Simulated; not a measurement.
ZnSiP2: energy against strain

ZnSiP2 (chalcopyrite, I-42d, 18.267 Å³/atom at rest, c along z) under a strain ε along c (axis z), the other axes held. LDA in a plane-wave DFT program (PAW, default set), 420 eV, 9×9×9 Γ-centred mesh, Fermi-Dirac smearing 0.05 eV; ions are relaxed within the symmetry of each cell.

Here s stands for strain and y for E less E0.

```
strain (%)  E less E0 (meV/atom)
----------  --------------------
-3.00                          ?
-1.50                       1.96
-0.75                       0.49
0.00                        0.00
0.75                        0.47
1.50                        1.90
```

Question: Using a parabola, estimate the missing y at s = -3.00 from the other rows, showing the fit.

Answer: Least squares gives y = -0.002 - 0.0187·s + 0.8584·s². Residuals (row less fit): 0.003, -0.005, 0.002, 0.003, -0.001; standard error 0.005 (degrees of freedom: 2). Twice the quadratic coefficient over the volume, 2 × 0.8584 meV × 10⁴ × 0.1602 / 18.267 Å³, is the elastic constant C33 = 151 ± 0.4 GPa. At the withheld row, y = -0.002 - 0.0187 × (-3.00) + 0.8584 × (-3.00)² = 7.780 meV/atom. The calculation gives 7.91 meV/atom, 0.130 meV/atom above the prediction (1.6 % of the range of y in the table). The row lies outside the fitted rows, so this is an extrapolation. The fitted rows scatter only by rounding.

One order more, fitted to all 9 runs of the series, follows each within 0.01, so the miss is the next term of a smooth law. Rows are the converged runs of the series near zero and its far end; series whose fitted rows scatter by over a few per cent of the range, as at a crossing or softening among them, aren't shown in this form. Most that stay on the fit to the last digits aren't either.
